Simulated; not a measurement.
A periodic cell of Al (fcc) whose third vector is tilted, so that it holds one planar fault; atoms relaxed along the normal.

```xyz
10
Lattice="4.0415 0.0000 0.0000 0.0000 2.8577 0.0000 0.0000 0.2381 14.2887" Properties=species:S:1:pos:R:3 pbc="T T T"
Al     0.0000     0.0000    13.5599
Al     2.0207     1.4289     0.7288
Al     0.0000     0.0000     2.1408
Al     2.0207     1.4289     3.5777
Al     0.0000     0.0000     5.0006
Al     2.0207     1.4289     6.4317
Al     0.0000     0.0000     7.8570
Al     2.0207     1.4289     9.2881
Al     0.0000     0.0000    10.7110
Al     2.0207     1.4289    12.1480
```

k-points: Γ-centred 10×14×3 mesh; occupations: Fermi-Dirac, 0.10 eV; spin polarisation not allowed. Scalar-relativistic, no spin-orbit coupling.

**Question.** By how much is the crystal slipped, and what fault energy does PBE give against the unslipped cell?

**Answer.** On the {110} plane the upper crystal moved by 1/12 of 1/2<110>, a shift of (0.00, 0.24) Å; the fault energy is 37 mJ/m² at the held height of the stack.
